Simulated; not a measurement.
SrO in the rock salt type, held in plane at the (001) lattices named and relaxed along the normal. Left out are strains over 5 % and unequal in-plane strains.

Methods: PBE (plane waves to 420 eV, PAW); r2SCAN (plane waves to 500 eV, PAW); PBE with spin-orbit coupling (plane waves to 420 eV, PAW); HSE06 (plane waves to 420 eV, PAW); HSE06 with spin-orbit coupling (plane waves to 420 eV, PAW). Geometries and values that name no level are of the first. Values not marked SOC have no spin–orbit coupling; PBE gaps are too small against experiment. HSE06 ran on meshes of its own (6×6×4, 5×5×4, 5×5×3); its edges and gaps are taken over the mesh and over extra points off it, mostly where PBE has its edges.

| in-plane lattice of | in-plane strain (%) | strain along the normal (%) |
|---|---|---|
| LiCl | -0.8700 | 0.53 |
| SrO +1 % | 1.000 | withheld |
| SrO +2 % | 2.000 | -1.13 |
| LaN | 2.210 | -1.24 |
| SrO +3 % | 3.000 | -1.64 |
| BaO -3 % | 4.070 | -2.15 |
| KF | 4.330 | -2.28 |

**Question.** Fit y = a + b x to the rows shown by least squares, with x the second column and y the third, and predict the withheld row.

**Answer.** The fit gives a = 0.007 and b = -0.539, with a root-mean-square miss of 0.048 on the rows shown. At x = 1.000 it predicts -0.53; the run gives -0.58, a miss of +0.05.
